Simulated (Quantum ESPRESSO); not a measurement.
```
CELL_PARAMETERS angstrom
      1.86631    -1.86631     3.54680
      1.86631     1.86631     3.54680
     -1.86631    -1.86631     3.54680
ATOMIC_POSITIONS crystal
  Sc 0.00000 0.00000 0.00000
  Cu 0.50000 0.25000 0.75000
  Cu 0.50000 0.75000 0.25000
  Cu 0.00000 0.50000 0.50000
```

Computed with PBEsol, PSlibrary PAW (PBE) pseudopotentials (plane waves; Quantum ESPRESSO 7.5).

The set-up and first iterations of a Quantum ESPRESSO log for ScCu3 (I4/mmm, 4 atoms in the cell):

```
     file Sc.pbe-spn-kjpaw_psl.1.0.0.UPF: wavefunction(s)  3S 3P 3D renormalized
     file Cu.pbe-dn-kjpaw_psl.1.0.0.UPF: wavefunction(s)  4S 3D renormalized
     G-vector sticks info
     --------------------
     sticks:   dense  smooth     PW     G-vecs:    dense   smooth      PW
     Sum        1861     931    317                51929    18371    3635

     bravais-lattice index     =            7
     lattice parameter (alat)  =       7.0536  a.u.
     unit-cell volume          =     333.4716 (a.u.)^3
     number of atoms/cell      =            4
     number of atomic types    =            2
     number of electrons       =        44.00
     number of Kohn-Sham states=           26
     kinetic-energy cutoff     =      55.0000  Ry
     charge density cutoff     =     440.0000  Ry
     scf convergence threshold =      1.0E-10
     mixing beta               =       0.7000
     number of iterations used =            8  plain     mixing
   [... lines left out ...]
     Shape of augmentation charge: PSQ
     Using radial grid of 1173 points,  6 beta functions with:
     Q(r) pseudized with 0 coefficients

     ./Cu.pbe-dn-kjpaw_psl.1.0.0.UPF
     Pseudo is Projector augmented-wave + core cor, Zval = 11.0
     Shape of augmentation charge: PSQ
     Using radial grid of 1199 points,  6 beta functions with:
     Q(r) pseudized with 0 coefficients

     atomic species   valence    mass     pseudopotential
     Sc               11.00    44.95590     Sc( 1.00)
     Cu               11.00    63.54600     Cu( 1.00)

     16 Sym. Ops., with inversion, found

   Cartesian axes

     site n.     atom                  positions (alat units)
         1        Sc     tau(   1) = (   0.0000000   0.0000000   0.0000000  )
         2        Cu     tau(   2) = (  -0.5000000   0.0000000   0.4751103  )
         3        Cu     tau(   3) = (   0.0000000   0.5000000   0.4751103  )
         4        Cu     tau(   4) = (   0.0000000   0.0000000   0.9502206  )

     number of k points=   102  Fermi-Dirac smearing, width (Ry)=  0.0100

     Number of k-points >= 100: set verbosity='high' to print them.

     Dense  grid:    51929 G-vectors     FFT dimensions: (  60,  60,  60)

     Smooth grid:    18371 G-vectors     FFT dimensions: (  40,  40,  40)

     Initial potential from superposition of free atoms

     starting charge      43.9968, renormalised to      44.0000
     Self-consistent Calculation

     iteration #  1     ecut=    55.00 Ry     beta= 0.70

     total energy              =    -785.99254119 Ry
     estimated scf accuracy    <       0.63026736 Ry

     iteration #  2     ecut=    55.00 Ry     beta= 0.70

     total energy              =    -786.12053171 Ry
     estimated scf accuracy    <       2.99364084 Ry

     iteration #  3     ecut=    55.00 Ry     beta= 0.70

     total energy              =    -786.45352880 Ry
     estimated scf accuracy    <       0.13841331 Ry
```

Question: How does the run end?

Answer: The run converged in 37 iterations. Convergence of the loop says nothing yet on basis, mesh or lower states. Warnings to mind: c_bands:  1 eigenvalues not converged. It ends on: free energy E − TS -10700.4028 eV; Fermi level (on the code's own zero) 14.27 eV; pressure 14.34 GPa. The log goes on:

```
   [... 32 blocks of this kind left out ...]

     iteration # 36     ecut=    55.00 Ry     beta= 0.70

     total energy              =    -786.46510177 Ry
     estimated scf accuracy    <          1.8E-10 Ry

     iteration # 37     ecut=    55.00 Ry     beta= 0.70
     End of self-consistent calculation

     Number of k-points >= 100: set verbosity='high' to print the bands.

     the Fermi energy is    14.2687 ev

!    total energy              =    -786.46510177 Ry
     estimated scf accuracy    <          3.4E-11 Ry
     smearing contrib. (-TS)   =      -0.00763881 Ry
     internal energy E=F+TS    =    -786.45746297 Ry

     convergence has been achieved in  37 iterations

     Forces acting on atoms (cartesian axes, Ry/au):

     atom    1 type  1   force =     0.00000000    0.00000000   -0.00000000
   [... zero for the other atoms too ...]

     Total force =     0.000000     Total SCF correction =     0.000000

          total   stress  (Ry/bohr**3)                   (kbar)     P=      143.42
   0.00097888   0.00000000   0.00000000          144.00        0.00        0.00
   0.00000000   0.00097888  -0.00000000            0.00      144.00       -0.00
  -0.00000000   0.00000000   0.00096712           -0.00        0.00      142.27

   JOB DONE.
```

For comparison: a first run was changed to give this one (lattice scaled by 0.98), and from it to this one the free energy goes up by 47.7 meV/atom and the pressure goes from 4.29 to 14.34 GPa.

The starting cell comes from a database of computed structures (which also holds hypothetical and non-ambient phases and stackings), without a prior relaxation at this level. Its lattice was rescaled by a random factor within 2.5 % of one. For this run, on top of that: lattice scaled by 0.98. Spin polarisation is off. With a pressure of about 14 GPa the cell is away from its equilibrium volume at this level.

The run was DFT, PBEsol, plane waves, PSlibrary PAW (PBE) pseudopotentials. Main settings of its input:

```
setting                                                                        value
-----------  -----------------------------------------------------------------------
ecutwfc                                                                        55 Ry
ecutrho                                                                       440 Ry
occupations                                                                 smearing
smearing                                                                 fermi-dirac
degauss                                                                 0.0099958 Ry
input_dft                                                                     pbesol
potentials   {Sc: Sc.pbe-spn-kjpaw_psl.1.0.0.UPF, Cu: Cu.pbe-dn-kjpaw_psl.1.0.0.UPF}
K_POINTS                                                    automatic 10 10 10 0 0 0
conv_thr                                                                    1e-10 Ry
mixing_beta                                                                      0.7
```
